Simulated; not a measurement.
The reference is W in the bcc (W type) structure (space group Im-3m, No. 229; a = 3.184 Å; relaxed with 0.1 eV smearing). Axes: x, y, z lie along the cube axes.

(Cell as relaxed with PBE.)

Levels (PAW): PBE (420 eV, scalar-relativistic without spin-orbit coupling); r2SCAN (500 eV, spin-orbit coupling left out).

Each level relaxes its own structure.

```
base                      PBE    r2SCAN
-------------------  --------  --------
volume per atom      16.14 Å³  15.91 Å³
lattice parameter a   3.184 Å   3.169 Å
band gap                 zero      zero
```

Modification: the symmetric strain tensor [-0.0071 0.0009 0.0004; 0.0009 -0.0224 -0.0013; 0.0004 -0.0013 0.0030], atoms relaxed at fixed cell.

| quantity | PBE | r2SCAN |
|---|---|---|
| pressure (mean of the normal stresses, compression positive) | 8.7 GPa | 9.1 GPa |
| energy relative to the base (free energy F) | +17 meV/atom | +18 meV/atom |
| shortest interatomic distance | 2.728 Å | 2.715 Å |
| band gap | zero | zero |

PBE's pressure lies 0.46 GPa below r2SCAN's; PBE's energy relative to the base lies 0.9 meV/atom below r2SCAN's; PBE's shortest interatomic distance lies 0.013 Å above r2SCAN's (0.5 %); the two agree on the band gap. Neither level is exact; r2SCAN is the comparison here, not a measurement.

No phonon test of stability was made. All final runs are without spin polarisation.
